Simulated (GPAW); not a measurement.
A self-consistent single point of BaNaPO₄ (P3m1, 14 atoms in the cell) with GPAW.

Method of the run: LDA (Perdew-Wang 92), GPAW PAW datasets LDA (gpaw-data 1.0.1) (plane waves; GPAW).

```
BaNaPO4
1.0
    5.70415     0.00000     0.00000
   -2.85207     4.93994     0.00000
    0.00000     0.00000     7.32210
Na Ba P O
2 2 2 8
Cartesian
  0.00000   0.00000   7.27048
  0.00000   3.29329   5.93551
  0.00000   0.00000   3.75257
  2.85208   1.64664   1.11999
  0.00000   3.29329   2.08797
  2.85208   1.64664   5.27623
 -1.26934   4.02615   1.51992
  0.00000   1.82758   1.51992
  1.26934   4.02615   1.51992
  4.11337   0.91843   5.85145
  2.85207   3.10307   5.85145
  1.59077   0.91843   5.85145
  0.00000   3.29329   3.62641
  2.85208   1.64664   3.73207
```

Reference input (self-consistent single point, DFT LDA (Perdew-Wang 92), plane waves, GPAW PAW datasets LDA (gpaw-data 1.0.1)): mode = pw; ecut = 900 eV; xc = LDA; kpts = 6 6 4; mesh shift (steps) = 0 0 0; occupations.name = fermi-dirac; occupations.width = 0 eV; nbands = -6; convergence.bands = -4; symmetry.symmorphic = false; symmetry.tolerance = 0.0005; maxiter = 150. This run's input differs from it in these lines:

```diff
@@ -24,3 +24,3 @@
 
-calc = GPAW(mode={'name': 'pw', 'ecut': 900},
+calc = GPAW(mode={'name': 'pw', 'ecut': 360},
             xc='LDA',
```

Output, abridged:

```
     iter     time        total  log10-change:
                         energy   eigst   dens
iter:   1 --:--:--   -82.429276   +0.14
iter:   2 --:--:--   -81.429355   -0.65  -0.93
iter:   3 --:--:--   -78.018940   -0.61  -0.98
iter:   4 --:--:--   -78.436351   -0.65  -1.24
iter:   5 --:--:--   -77.413157   -1.41  -1.49
iter:   6 --:--:--   -77.423418   -2.09  -2.07
iter:   7 --:--:--   -77.432940c  -1.96  -2.34
iter:   8 --:--:--   -77.407216c  -2.25  -2.25
iter:   9 --:--:--   -77.407108c  -2.44  -2.78
iter:  10 --:--:--   -77.409878c  -2.53  -2.78
iter:  11 --:--:--   -77.406699c  -2.82  -2.70
   [... lines left out ...]
iter:  16 --:--:--   -77.406837c  -3.46  -3.67
iter:  17 --:--:--   -77.406647c  -3.61  -3.31
iter:  18 --:--:--   -77.406647c  -3.68  -4.19c
iter:  19 --:--:--   -77.406652c  -3.85  -4.27c
iter:  20 --:--:--   -77.406649c  -4.04  -4.04c
iter:  21 --:--:--   -77.406646c  -4.21  -4.14c
iter:  22 --:--:--   -77.406648c  -4.42  -4.43c
   [... 9 lines left out ...]
iter:  32 --:--:--   -77.406645c  -6.74  -5.80c
iter:  33 --:--:--   -77.406645c  -6.89  -6.04c
iter:  34 --:--:--   -77.406645c  -7.13  -6.18c
iter:  35 --:--:--   -77.406645c  -7.34  -6.58c
iter:  36 --:--:--   -77.406645c  -7.51c -6.48c
Converged after 36 iterations.

Dipole moment: (1.263048, -0.729221, -3.058891) |e|*Ang

Energy contributions relative to reference atoms: (reference = -485781.440355)

Kinetic:        -40.292695
Potential:      +64.154941
External:        +0.000000
XC:             -99.788843
Entropy (-ST):   +0.000000
Local:           -1.480049
SIC:             +0.000000
--------------------------
Free energy:    -77.406645
Extrapolated:   -77.406645

Showing only first 2 kpts
 Kpt  Band  Eigenvalues  Occupancy
  0    44      3.43110    2.00000
  0    45      3.73705    2.00000
  0    46      7.80000    0.00000
  0    47      9.41277    0.00000

  1    44      3.41430    2.00000
  1    45      3.65854    2.00000
  1    46      8.16477    0.00000
  1    47      9.48970    0.00000

Fermi level: 5.76852

Gap: 4.063 eV
Transition (v -> c):
   [... lines left out ...]
  8 O     0.09701    0.05601    0.09939
  9 O     0.03885   -0.02243   -0.03088
 10 O     0.00000    0.04486   -0.03088
 11 O    -0.03885   -0.02243   -0.03088
 12 O     0.00000    0.00000    0.06309
 13 O     0.00000   -0.00000   -0.19941

Stress tensor:
     0.451307    -0.000000     0.000000
    -0.000000     0.451307     0.000000
     0.000000     0.000000     0.447828
Stress (GPa, Voigt): [72.3074 72.3074 71.75    0.      0.     -0.    ]
```

The run converged in 36 iterations. GPAW prints stress with tension positive. The 72 GPa here is mostly an artefact of the low cutoff (Pulay stress): at 900 eV the same cell gives 6.0 GPa. Against the reference run the free energy goes up by 1.91 eV/atom, the largest force goes from 0.243 to 0.230 eV/Å and the gap on the mesh goes from 4.353 to 4.063 eV. The similar largest force doesn't mean converged forces: on the last O atom, the force along z goes from 0.034 to -0.199 eV/Å.

The starting cell comes from a database of computed structures (which also holds hypothetical and non-ambient phases and stackings), without a prior relaxation at this level. Its lattice was rescaled by a random factor within 2.5 % of one.

Cost on one core of a shared machine: roughly 2 min.
